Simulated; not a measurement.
Band offsets of CdTe less MgTe at a (110) junction, both in the zinc blende type (MgTe held in this type, which need not be the stable form) on the lattice of MgTe, plain interfaces, from a 6/6 superlattice relaxed at PBE. Every level ran on that geometry; hybrids on coarser meshes.

Levels used, each named beside its values: PBE (plane waves to 420 eV, PAW); HSE06 (plane waves to 420 eV, PAW); HSE06 with spin-orbit coupling (plane waves to 420 eV, PAW). Geometries and values that name no level are of the first. Values not marked SOC have no spin–orbit coupling. Its k-point mesh 5×4×1, Fermi–Dirac width 0.01 eV. HSE06 ran on meshes of its own (4×3×4, 4×3×1); its edges and gaps are taken over the mesh and over extra points off it, mostly where PBE has its edges.

```csv
level,valence offset (eV),conduction offset (eV),alignment
PBE,+0.67,-1.09,type I
"HSE06 edges, PBE line-up",[?],[?],[?]
HSE06,[?],[?],–
HSE06+SOC,[?],[?],[?]
```

Problem. What belongs in the gaps?

Solution. 
- HSE06 edges, PBE line-up, valence offset (eV): +0.72
- HSE06 edges, PBE line-up, conduction offset (eV): -1.03
- HSE06 edges, PBE line-up, alignment: type I
- HSE06, valence offset (eV): +0.71
- HSE06, conduction offset (eV): -1.04
- HSE06+SOC, valence offset (eV): +0.72
- HSE06+SOC, conduction offset (eV): -1.04
- HSE06+SOC, alignment: type I

Against the last row, PBE's valence offset differs by -0.05 eV and its conduction offset by -0.05 eV (PBE less that row).
